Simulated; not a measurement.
Consider BeSe in the zinc blende structure (space group F-43m, No. 216).

```xyz
2
Lattice="0.0000 2.5889 2.5889 2.5889 0.0000 2.5889 2.5889 2.5889 0.0000" Properties=species:S:1:pos:R:3 pbc="T T T"
Se     3.8833     3.8833     3.8833
Be     0.0000     0.0000     0.0000
```

Cartesian axes are those of the cell as printed.

Calculations: PBE (PAW, no SOC).

Before the change:

```
Property                            Result
---------------------  -------------------
Band gap                           2.67 eV
Valence-band top at Γ  0.00, 0.00, 0.00 eV
Pressure                          0.00 GPa
```

Perturbation: strain tensor (xx, yy, zz, yz, xz, xy) = (−0.44, +0.03, −0.36, −0.31, −0.26, +0.06) %; the atoms relax in the strained cell.

Problem. What happens to the energy relative to the base?

Solution. The energy rises by 0.5 meV/atom.

Problem. What does the calculation give for the band gap after the change?

Solution. The band gap drops by 0.06 eV, from 2.67 eV to 2.61 eV.

Problem. Estimate the effect on the valence-band top at Γ.

Solution. The valence-band top at Γ (three highest levels, from the VBM) becomes 0.00, -0.03, -0.07 eV (base: 0.00, 0.00, 0.00 eV).

Problem. Estimate the effect on the pressure.

Solution. The pressure (mean of the normal stresses, compression positive) goes from zero to 0.59 GPa.

No phonon test of stability was made.
